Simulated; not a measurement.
System: ZrO₂ (Pca2₁, No. 29). Method: PBE0 (plane waves, PAW).

Numerical settings: plane-wave cutoff 460 eV, 4×4×4 k mesh, Fermi–Dirac smearing 0.01 eV, scalar-relativistic PAW data made under PBE.

Cell (measured lattice):

```
ZrO2
1.0
    5.26000     0.00000     0.00000
    0.00000     5.06800     0.00000
    0.00000     0.00000     5.07700
Zr O
4 8
Direct
  0.97000   0.73300   0.75000
  0.03000   0.26700   0.25000
  0.47000   0.26700   0.75000
  0.53000   0.73300   0.25000
  0.63900   0.93200   0.89400
  0.36100   0.06800   0.39400
  0.13900   0.06800   0.89400
  0.86100   0.93200   0.39400
  0.77100   0.46300   0.00000
  0.22900   0.53700   0.50000
  0.27100   0.53700   0.00000
  0.72900   0.46300   0.50000
```

Q: Give the computed band gap, smallest direct gap on the k points sampled and Γ–Γ gap.

A: 
- band gap: 6.25 eV
- smallest direct gap on the k points sampled: 6.41 eV
- Γ–Γ gap: 6.86 eV

Note: cell and atoms aren't relaxed at this level (largest force component 0.25 eV/Å).

Spin–orbit coupling is not included.

Computed values are for the static lattice.

Computing time: roughly 5 core-minutes.
